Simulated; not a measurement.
```xyz
28
Lattice="4.0642 0.0000 0.0000 0.0000 5.7418 0.0000 0.0000 0.0000 28.4107" Properties=species:S:1:pos:R:3 pbc="T T T"
Ge     0.0000    -0.0950     0.1414
Ge     2.0321     1.3228    -0.0713
Ge     2.0321     2.5778     2.0670
Ge     0.0000     4.0176     2.0545
Ge     0.0000    -0.2605     4.0927
Ge     2.0321     1.1761     4.1122
Ge     2.0321     2.6054     6.1423
Ge     0.0000     4.0429     6.1423
Ge     0.0000    -0.2605     8.1920
Ge     2.0321     1.1761     8.1724
Ge     2.0321     2.5778    10.2177
Ge     0.0000     4.0176    10.2302
Ge     0.0000    -0.0950    12.1433
Ge     2.0321     1.3228    12.3559
Mg     2.0321     3.0455    14.3484
S      0.0000     4.4905    14.3051
Mg     0.0000     0.2579    16.3169
S      2.0321     1.6576    16.3896
Mg     2.0321     3.1268    18.3628
S      0.0000     4.5453    18.3298
Mg     0.0000     0.2483    20.3477
S      2.0321     1.6669    20.3477
Mg     2.0321     3.1268    22.3326
S      0.0000     4.5453    22.3657
Mg     0.0000     0.2579    24.3785
S      2.0321     1.6576    24.3058
Mg     2.0321     3.0455    26.3470
S      0.0000     4.4905    26.3903
```

The numbers are results of PBE (plane waves to 420 eV, PAW), not measurements. No spin–orbit coupling; PBE gaps are too small against experiment. Its k-point mesh 8×6×1, Fermi–Dirac width 0.01 eV.

Problem. This cell holds two materials in layers. Name them, and give its gap.

Solution. A (110) superlattice of 7 layers of Ge and 7 of MgS (Ge in the diamond type, MgS in the zinc blende type), in-plane lattice that of GaAs; the cell holds Ge14Mg7S7 (MgS held in the zinc blende type, which need not be its stable form); the substrate's cell, relaxed on its own mesh, departs from cubic by 0.1 %.
| Property | Value |
|---|---|
| strain of bulk Ge held on this lattice, in plane and along the normal | -0.24 and -0.34 %, then +0.22 % |
| strain of bulk MgS held on this lattice, in plane and along the normal | +0.87 and +0.77 %, then -0.69 % |
| PBE gap of the superlattice over the mesh and listed points off it | 0.16 eV |
